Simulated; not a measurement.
```
CELL_PARAMETERS angstrom
      3.51016     0.00000     0.00000
     -1.75508     3.03989     0.00000
      0.00000     0.00000    28.08000
ATOMIC_POSITIONS crystal
  Te 0.66667 0.33333 0.32061
  W  0.33333 0.66667 0.38561
  Te 0.66667 0.33333 0.45056
  Se 0.00000 0.00000 0.56016
  Ta 0.66667 0.33333 0.61893
  Se 0.00000 0.00000 0.67802
```

Calculation: PBE+D3(BJ) (plane waves to 420 eV, PAW). Spin–orbit coupling is left out; the runs are not spin-polarised; with elements this heavy it can move edges by tenths of an eV. Its k-point mesh 15×15×1, Fermi–Dirac width 0.05 eV. A dipole correction is on.

### Question
Name the layers and their stacking, and give its binding and band alignment.

### Answer
TaSe2 (1×1) on WTe2 (1×1), started at parallel, shifted by (1/3,2/3) (WTe2 trigonal-prismatic (1H), a metastable form; TaSe2 trigonal-prismatic (1H); facing atoms over hollows or bridges; layers strained to one cell).
```
Item                                                                                                                         Value
---------------------------------------------------------------------------------------------------------------  -----------------
step of the vacuum level across the stack (top less bottom)                                                               +0.77 eV
in-plane strain of TaSe2 against the same sheet relaxed alone                                                               +2.1 %
interaction energy of the frozen layers                                                                               -36.1 meV/Å²
interaction energy without the D3 term at this geometry                                                                +3.4 meV/Å²
work functions of the lower and upper faces                                                                       4.71 and 5.48 eV
electron and hole barriers of WTe2, by shifting the isolated sheet's edges rigidly with the potential inside it  1.24 and -0.04 eV
work function of the free TaSe2 face                                                                                       5.42 eV
electron barrier by the Schottky–Mott rule, from the layers frozen as in the stack                                         1.97 eV
```
